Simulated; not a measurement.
Levels about the gap of amorphous gallium oxide (Ga₂₄O₃₆) (60 atoms in a cell of 789 Å³, 4.73 g/cm³; zone centre alone, so wide bands show as single levels with stretches between that a denser mesh fills), at the geometry that PBE relaxed, where it gives 0.1 GPa on a denser mesh. The participation number counts the atoms over which a state spreads; weights are charges in smoothed Voronoi cells. The levels come from a single point, so bond lengths are those of that geometry. Method of the levels: PBE, scalar-relativistic without spin-orbit coupling. Sampling: the zone centre alone; Fermi-Dirac width 0.02 eV; no spin polarisation. At PBE the levels at the filled edge of the gap are localised (band-tail or defect states), and the nearest spread-out levels lie 2.1 eV apart at the zone centre.

Preparation: random packing, a CHGNet melt and quench, and a DFT relaxation. O atoms were pushed apart under 1.9 Å during the dynamics, to hinder bonds among them. The hot cell started wider than the set density and was brought back towards it in steps. It is the lowest in DFT energy of 8 quenches. It is a model cell: composition and starting density were chosen by hand, and all elements were melted together. No dispersion term was used. Its density started from a set value of 4.60 and ended at 4.73 g/cm³. The simulated quench (nominally 88 K/ps over its main leg) is rapid and tends to freeze in more defects than a deposited or slowly cooled glass has. A cell of this size samples the disorder only roughly. Volume and shape were free in the relaxation.

```json
[
 {"E - E(highest filled), eV": "-0.52", "filling": "filled", "participation number": "15.1", "largest on": "O, 3 neighbours", "weight O": "0.94", "weight Ga": "0.06"},
 {"E - E(highest filled), eV": "-0.47", "filling": "filled", "participation number": "14.7", "largest on": "O, 2 neighbours", "weight O": "0.94", "weight Ga": "0.06"},
 {"E - E(highest filled), eV": "-0.44", "filling": "filled", "participation number": "16.3", "largest on": "O, 3 neighbours", "weight O": "0.94", "weight Ga": "0.06"},
 {"E - E(highest filled), eV": "-0.40", "filling": "filled", "participation number": "7.2", "largest on": "O, 3 neighbours", "weight O": "0.95", "weight Ga": "0.05"},
 {"E - E(highest filled), eV": "-0.38", "filling": "filled", "participation number": "9.9", "largest on": "O, 3 neighbours", "weight O": "0.94", "weight Ga": "0.06"},
 {"E - E(highest filled), eV": "-0.23", "filling": "filled", "participation number": "4.0", "largest on": "O, 2 neighbours", "weight O": "0.94", "weight Ga": "0.06"},
 {"E - E(highest filled), eV": "0.00", "filling": "filled", "participation number": "2.8", "largest on": "O, 2 neighbours", "weight O": "0.95", "weight Ga": "0.05"},
 {"E - E(highest filled), eV": "1.71", "filling": "empty", "participation number": "56.3", "largest on": "Ga, 4 neighbours", "weight O": "0.53", "weight Ga": "0.47"},
 {"E - E(highest filled), eV": "4.12", "filling": "empty", "participation number": "32.6", "largest on": "Ga, 4 neighbours", "weight O": "0.55", "weight Ga": "0.45"},
 {"E - E(highest filled), eV": "4.22", "filling": "empty", "participation number": "29.5", "largest on": "Ga, 4 neighbours", "weight O": "0.56", "weight Ga": "0.44"},
 {"E - E(highest filled), eV": "4.46", "filling": "empty", "participation number": "29.9", "largest on": "Ga, 4 neighbours", "weight O": "0.58", "weight Ga": "0.42"},
 {"E - E(highest filled), eV": "4.47", "filling": "empty", "participation number": "26.5", "largest on": "Ga, 4 neighbours", "weight O": "0.55", "weight Ga": "0.45"},
 {"E - E(highest filled), eV": "4.73", "filling": "empty", "participation number": "36.7", "largest on": "Ga, 5 neighbours", "weight O": "0.60", "weight Ga": "0.40"},
 {"E - E(highest filled), eV": "5.13", "filling": "empty", "participation number": "43.4", "largest on": "Ga, 4 neighbours", "weight O": "0.54", "weight Ga": "0.46"}
]
```

Most localised among these is the filled level at +0.00 eV, on a O atom, which has 2 neighbours (Ga 1.80 Å, Ga 1.82 Å).
